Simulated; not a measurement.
Surface energy of the (21-32) surface of hcp Sc in its 1x1 cell, outermost plane spacing 0.33 Å in the ideal cut, worked from total energies, which count from the potentials' own zero.

These are LDA, at the PBE geometry (plane waves to 420 eV, PAW) values and carry that method's errors.

Slab: 22 atoms, 10.4 Å thick at the start (thin: gaps and levels are the slab's own); k 7x5x1, smearing 0.1 eV, dipole-corrected; single point; on the structure that PBE left under its start's symmetry; no spin, no spin-orbit, no U.

```
quantity                                              value
-------------------------------------------  --------------
slab, Sc22                                   -45948.3910 eV
bulk cell, Sc2, on the slab's in-plane mesh   -4177.9628 eV
area of one face                                  49.222 Å²
```

Task: What surface energy follows, as the mean over the slab's two faces?

Result: the slab holds N = 11 bulk cells, so E(slab) − N·E(bulk) = 9.200 eV. Divided by 2A = 98.44 Å² this is 93.5 meV/Å², and with 1 eV/Å² = 16.02 J/m², γ = 1.50 J/m².
